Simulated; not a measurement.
SnO, response to strain

The parent structure is SnO (space group P4/nmm, No. 129; layered, stacked along the Cartesian z axis).

```
SnO
1.0
    3.83709     0.00000     0.00000
    0.00000     3.83709     0.00000
    0.00000     0.00000     4.75881
Sn O
2 2
Cartesian
  1.91855   0.00000   3.60037
  0.00000   1.91855   1.15845
  1.91855   1.91855   0.00000
  0.00000   0.00000   0.00000
```

Cartesian axes are those of the cell as printed.

Strains are applied to the cell and any free atomic positions relax.

All numbers come from PBE-D3(BJ) (plane waves to 420 eV, PAW, no SOC).

Notes on the quantities. energy relative to the base: free energy F; pressure: mean of the normal stresses, compression positive.

| variant | largest internal atomic displacement | energy relative to the base | volume per atom | pressure |
|---|---|---|---|---|
| base | – | 0 meV/atom | 17.52 Å³ | 0.0 GPa |
| uniaxial strain ε_xx = +0.60 % | – | +0.2 meV/atom | 17.62 Å³ | -0.4 GPa |
| uniaxial strain ε_xx = +1.20 % | 0.011 Å | +0.7 meV/atom | 17.73 Å³ | -0.7 GPa |
| uniaxial strain ε_xx = +1.80 % | 0.016 Å | +1.6 meV/atom | 17.83 Å³ | -1.1 GPa |
| uniaxial strain ε_xx = +2.40 % | 0.022 Å | +2.8 meV/atom | 17.94 Å³ | -1.4 GPa |
| uniaxial strain ε_xx = +3.00 % | 0.027 Å | +4.4 meV/atom | 18.04 Å³ | -1.8 GPa |

No phonon test of stability was made. The final runs are not spin-polarised.

The program is a first-principles code.
